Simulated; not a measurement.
**PbSe: response to strain**

The parent structure is PbSe in the rock salt structure (space group Fm-3m, No. 225; a = 6.218 Å). Axes: x, y, z lie along the cube axes.

Strains are applied to the cell and any free atomic positions relax.

Method: PBE (PAW, no spin-orbit coupling).

Notes on the quantities. energy relative to the base: free energy F.

```tsv
change	band gap	hole mass	energy relative to the base
base	0.43 eV	0.18 mₑ along k, 0.11 mₑ across (at L)	0 meV/atom
tensor shear ε_xy = +0.29 %	?	0.18 mₑ along k, 0.12 mₑ across (at L)	+0.1 meV/atom
tensor shear ε_xy = +0.86 %	0.36 eV	0.17 mₑ along k, 0.12 mₑ across (at L)	+0.5 meV/atom
tensor shear ε_xy = +1.43 %	0.31 eV	0.17 mₑ along k, 0.12 mₑ across (at L)	+1.3 meV/atom
tensor shear ε_xy = +0.57 %	0.38 eV	0.18 mₑ along k, 0.12 mₑ across (at L)	+0.2 meV/atom
tensor shear ε_xy = +1.71 %	0.28 eV	0.17 mₑ along k, 0.12 mₑ across (at L)	+1.9 meV/atom
tensor shear ε_xy = +1.14 %	0.33 eV	0.17 mₑ along k, 0.12 mₑ across (at L)	?
tensor shear ε_xy = +2.00 %	?	0.16 mₑ along k, 0.12 mₑ across (at L)	+2.6 meV/atom
```

Complete the table.


- tensor shear ε_xy = +0.29 %, band gap: 0.41 eV
- tensor shear ε_xy = +1.14 %, energy relative to the base: +0.8 meV/atom
- tensor shear ε_xy = +2.00 %, band gap: 0.25 eV

With Pb present, leaving out spin-orbit coupling can change the band edges. Masses are band curvatures over ±0.01 Å⁻¹ around the edge. Along k means along the line from Γ to the band edge. Whether these cells are dynamically stable was not tested. The zero or small gap of PbSe under tensor shear ε_xy = +1.71 % and PbSe under tensor shear ε_xy = +2.00 % can change with the level of theory.
